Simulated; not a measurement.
Terminations of the (110) surface of bcc Nb, measured from the surface 'clean 1x1'. Atoms come from or go to: Co: hcp Co, ferromagnetic, In: tetragonal indium, N: ½ N2(g), Nb: bcc Nb, Pd: fcc Pd, Re: hcp Re, Rh: fcc Rh, Ru: hcp Ru, Si: silicon, V: bcc V, Zn: hcp Zn. ΔE is the energy of forming the row's surface from that one (negative: more stable at these reservoirs); the vacuum level's shift is aligned on the shared bottom. No zero-point or thermal terms. These are constructed structures in small cells; real faces may alloy, dewet or reconstruct in larger ones, and not all known structures of the face are among them. Slabs of six planes, plus any layer added on top, Fermi-Dirac smearing of 0.1 eV. Bottom of the slabs: a bare face, its two planes held. Relaxed from the named starts with such symmetry as they have, on meshes of like density; energies extrapolated to zero smearing; no spin-orbit coupling, no U. Spin-polarised runs, if any, are marked in brackets, and their order is one that fits the cell; the others ran without spin. A dash marks a value that is undefined for that row (no clear gap, or no work function of a gapped slab) or was not read reliably on its mesh.

Method: PBE (plane waves to 420 eV, PAW).

```tsv
surface	atoms added per 1x1	ΔE per 1x1 (eV)	shift of the vacuum level (eV)	work function (eV)
a layer of Pd in place of the third plane	-1 Nb, +1 Pd	-0.58	0.05	4.51
a layer of Zn in place of the second plane	-1 Nb, +1 Zn	0.41	0.38	4.88
a layer of In in place of the second plane	+1 In, -1 Nb	0.64	0.52	5.00
a cell of two sites (a+b, b-a) layer of N, one a cell, on the site that continues the host's stacking (2 N–Nb bonds formed)	+0.5 N	-0.90	0.12	4.61
a layer of Ru in place of the second plane	-1 Nb, +1 Ru	-0.03	-0.10	4.40
a layer of Ru in place of the third plane	-1 Nb, +1 Ru	___	0.08	4.54
a pseudomorphic layer of Co in the host's stacking [spin, 1.5 μB a cell]	+1 Co	0.20	-0.43	4.06
a layer of Re in place of the second plane	-1 Nb, +1 Re	-0.18	-0.09	4.42
a pseudomorphic layer of V in the host's stacking [spin, 1.2 μB a cell]	+1 V	0.33	-0.53	3.97
a pseudomorphic layer of Pd in the host's stacking	+1 Pd	___	-0.20	4.29
a layer of Rh in place of the third plane	-1 Nb, +1 Rh	___	0.10	4.56
a pseudomorphic layer of Si in the host's stacking	+1 Si	-0.51	0.75	5.24
```

Task: Some entries are withheld; supply them.

Result: 
- a layer of Ru in place of the third plane, ΔE per 1x1 (eV): -0.24
- a pseudomorphic layer of Pd in the host's stacking, ΔE per 1x1 (eV): -0.97
- a layer of Rh in place of the third plane, ΔE per 1x1 (eV): -0.63
